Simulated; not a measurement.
Consider a 16-atom cell of (Al,In)As started in the zinc blende structure, site fractions Al 0.625, In 0.375, short-range order -0.07 in the first shell of the mixed sites (0 is random, a negative value favours unlike neighbours), space group R3m at the end, an ordered arrangement that its symmetry holds. Its start:

```xyz
16
Lattice="0.0000 5.9032 5.9032 5.9053 -0.0021 5.9053 5.9032 5.9032 0.0000" Properties=species:S:1:pos:R:3 pbc="T T T"
In     0.0029     0.0347    -0.0347
In     2.9169     2.9487    -0.0347
Al     2.9795    -0.0279     2.9518
Al     5.9390     2.9158     2.9874
Al    -0.0329     2.9845     2.9187
In     2.9169     5.9379     2.9545
Al     2.9795     2.9514     5.9311
Al     5.9034     5.8753     5.9311
As     1.4802     1.4714     1.6410
As     4.5150     4.3398     1.5634
As     4.3441     1.5559     4.3473
As     7.2989     4.5106     4.3473
As     1.4802     4.2622     4.4318
As     4.5926     7.3746     4.4318
As     4.4273     4.4275     7.3789
As     7.2989     7.4591     7.2957
```

The mixing enthalpy is taken against the end members in the zinc blende type, relaxed in the same cell and mesh.

Values marked by level come from PBE (plane waves to 420 eV, PAW); HSE06 (plane waves to 420 eV, PAW). Geometries and values that name no level are of the first. Spin–orbit coupling is left out; PBE gaps are too small against experiment. Its k-point mesh 4×4×4, Fermi–Dirac width 0.01 eV. HSE06 ran on meshes of its own (3×3×3); its edges and gaps are taken over the mesh and over extra points off it, mostly where PBE has its edges.

| end member | weight | volume per atom (Å³) | PBE gap (eV) |
|---|---|---|---|
| AlAs | 0.625 | 23.52 | 1.51 |
| InAs | 0.375 | 29.65 | 0.00 |

Predict the alloy's volume, bond lengths, mixing enthalpy and gap.


| Quantity | Result |
|---|---|
| volume per atom | 25.61 Å³ |
| Al–As bonds | 2.510 Å on average, from 2.448 to 2.553 (20) |
| As–In bonds | 2.630 Å on average, from 2.605 to 2.654 (12) |
| mixing enthalpy per site of the mixed sublattice | 47 meV |
| departure of the mean lattice parameter from Vegard's line | under 0.15 %, inside the noise of the relaxations |
| PBE gap over the mesh and listed points off it | 0.70 eV |
| HSE06 gap (3×3×3 mesh) | 1.47 eV |
